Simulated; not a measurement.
# TiN, pressure series

Consider TiN in the rock salt structure (space group Fm-3m, No. 225; a = 4.204 Å).

Cell and atoms are relaxed at each pressure.

Method: PBEsol/PAW, no spin-orbit coupling, earlier PAW set.

Notes on the quantities. enthalpy: H = E + PV relative to the base's energy.

```csv
case,enthalpy,lattice parameter a
base,–,4.204 Å
pressure −2 GPa,-0.12 eV/atom,4.213 Å
pressure −1 GPa,-0.06 eV/atom,4.209 Å
pressure 1.8 GPa,+0.10 eV/atom,4.196 Å
pressure 4.2 GPa,+0.24 eV/atom,4.185 Å
pressure 9 GPa,+0.51 eV/atom,4.165 Å
pressure 18 GPa,+1.01 eV/atom,4.130 Å
pressure 30 GPa,+1.66 eV/atom,4.088 Å
pressure 45 GPa,+2.45 eV/atom,4.043 Å
pressure 60 GPa,+3.21 eV/atom,4.004 Å
```

Load acts through the strain it causes; cell and atoms are relaxed under it. Whether these cells are dynamically stable was not tested. Competing high-pressure phases were not computed. All final runs are without spin polarisation. An odd electron count without spin: TiN.
